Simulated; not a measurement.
L1₂ (Cu3Au-type) Pd3Fe, treated with revPBE (plane waves, PAW).

Numerical settings: plane-wave cutoff 520 eV, 14×14×14 k mesh, Fermi–Dirac smearing 0.05 eV, spin-polarised with parallel moments, scalar-relativistic PAW data made under PBE.

Properties against volume:

| V (Å³/atom) | P (GPa) | moment (μB per cell of 4 atoms) |
|---|---|---|
| 14.107 | 11.38 | 4.26 |
| 14.407 | 7.12 | 4.28 |
| 14.707 | 3.35 | 4.29 |
| 15.007 | 0.03 | 4.30 |
| 15.307 | -2.90 | 4.31 |
| 15.607 | -5.48 | 4.32 |
| 15.907 | -7.76 | 4.33 |
